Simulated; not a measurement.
Data:

End structure of F on the 1x1 (110) surface of zinc-blende GaAs (cut with top plane As + Ga), one in a 2x1 cell, started at the site 'top Ga':

```
CELL_PARAMETERS angstrom
      8.12558     0.00000     0.00000
      0.00000     5.74565     0.00000
      0.00000     0.00000    27.50000
ATOMIC_POSITIONS crystal
  As 0.00000 0.76212 0.34384
  As 0.50000 0.76212 0.34384
  Ga 0.25000 0.55290 0.36878
  Ga 0.75000 0.55290 0.36878
  As 0.25000 0.22684 0.42632
  As 0.75000 0.22684 0.42632
  Ga 0.00000 0.97491 0.42348
  Ga 0.50000 0.97491 0.42348
  As 0.99999 0.73502 0.49972
  As 0.50001 0.73502 0.49972
  Ga 0.25000 0.48014 0.50055
  Ga 0.75000 0.47977 0.50047
  As 0.25000 0.23228 0.57338
  As 0.75000 0.22229 0.57318
  Ga 0.00381 0.97030 0.57748
  Ga 0.49619 0.97030 0.57748
  As 0.00163 0.75407 0.65483
  As 0.49837 0.75407 0.65483
  Ga 0.25000 0.49501 0.64631
  Ga 0.75000 0.55037 0.63138
  F  0.25000 0.28363 0.69476
```

Slab: 21 atoms, 8.6 Å thick at the start under the adsorbate (thin: gaps and levels are the slab's own); k 2x3x1, smearing 0.01 eV, dipole-corrected; single point; on the structure that PBE left under its start's symmetry; spin-polarised, ending with about 0.7 μB a cell, a value that depends on the mesh; orders that need a larger cell were not tried, no spin-orbit, no U, no dispersion correction. The slab shows no gap on its mesh. The program's check for a lower electronic state was not made.

A negative adsorption energy means that the adsorbate is more stable on the surface than in its reference.

What change of the step from the bottom to the top vacuum level, against the clean slab does HSE06, at the PBE geometry and the start's symmetry run with an electronic-structure code give?

1.31 eV

Estimate the adsorption energy against ½ F2(g) at the same level that HSE06, at the PBE geometry and the start's symmetry returns for this input.

-2.47 eV
